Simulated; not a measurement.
The parent structure is Al in the fcc (Cu type) structure (space group Fm-3m, No. 225; a = 4.0412 Å; relaxed with 0.1 eV smearing). Axes: x, y, z lie along the cube axes.

The values are results of PBE, no SOC, not measurements.

Strains are applied to the cell and any free atomic positions relax; under biaxial strain the out-of-plane vector relaxes too.

One change was made to it. Results:

```tsv
quantity	base	after
energy relative to the base (free energy F)	0 meV/atom	+8.6 meV/atom
shortest interatomic distance	2.858 Å	2.786 Å
```

Problem. What was done to the base?
A) biaxial strain +0.42 %, plane normal [111], relaxed out of plane
B) biaxial strain −0.83 %, plane normal [111], relaxed out of plane
C) biaxial strain −2.50 %, plane normal [111], relaxed out of plane

Solution. C, biaxial strain −2.50 %, plane normal [111], relaxed out of plane. For comparison, the energy relative to the base in the other runs: biaxial strain +0.42 %, plane normal [111], relaxed out of plane gives +0.2 meV/atom; biaxial strain −0.83 %, plane normal [111], relaxed out of plane gives +0.8 meV/atom.

Whether these cells are dynamically stable was not tested.
